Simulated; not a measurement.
Response to strain in Ge

Consider Ge in the diamond structure (space group Fd-3m, No. 227).

```xyz
2
Lattice="0.0000 2.8806 2.8806 2.8806 0.0000 2.8806 2.8806 2.8806 0.0000" Properties=species:S:1:pos:R:3 pbc="T T T"
Ge     0.0000     0.0000     0.0000
Ge     1.4403     1.4403     1.4403
```

Cartesian axes are those of the cell as printed.

Strains are applied to the cell and any free atomic positions relax; under biaxial strain the out-of-plane vector relaxes too.

All numbers come from plane-wave PAW DFT at the PBE level (unnamed code 420 eV), without spin-orbit coupling.

Notes on the quantities. energy relative to the base: free energy F; pressure: mean of the normal stresses, compression positive.

| variant | energy relative to the base | space group | pressure | shortest interatomic distance |
|---|---|---|---|---|
| base | 0 meV/atom | Fd-3m (No. 227) | 0.0 GPa | 2.495 Å |
| biaxial strain −2.41 %, plane normal [001], relaxed out of plane | … | I4_1/amd (No. 141) | 2.0 GPa | 2.469 Å |
| biaxial strain −4.24 %, plane normal [110], relaxed out of plane | +39 meV/atom | Imma (No. 74) | 4.3 GPa | 2.425 Å |
| isotropic strain −4.93 % | +117 meV/atom | Fd-3m (No. 227) | 12.9 GPa | 2.372 Å |
| isotropic strain −0.37 % | +0.6 meV/atom | Fd-3m (No. 227) | 0.7 GPa | 2.485 Å |
| uniaxial strain ε_xx = +0.30 % | +0.1 meV/atom | I4_1/amd (No. 141) | … | 2.497 Å |
| uniaxial strain ε_xx = +1.08 % | +0.9 meV/atom | I4_1/amd (No. 141) | … | 2.504 Å |
| uniaxial strain ε_xx = +1.66 % | +2.0 meV/atom | I4_1/amd (No. 141) | … | 2.509 Å |
| uniaxial strain ε_zz = +0.54 % | +0.2 meV/atom | I4_1/amd (No. 141) | -0.3 GPa | 2.499 Å |
| uniaxial strain ε_zz = +0.66 % | +0.3 meV/atom | I4_1/amd (No. 141) | -0.4 GPa | 2.500 Å |

Task: Fill in the withheld entries from the trend.

Result: 
- biaxial strain −2.41 %, plane normal [001], relaxed out of plane, energy relative to the base: +11 meV/atom
- uniaxial strain ε_xx = +0.30 %, pressure: -0.2 GPa
- uniaxial strain ε_xx = +1.08 %, pressure: -0.6 GPa
- uniaxial strain ε_xx = +1.66 %, pressure: -0.9 GPa

A case with no gap was solved on a k-mesh chosen for an insulator, which is coarse for it. No phonon test of stability was made.
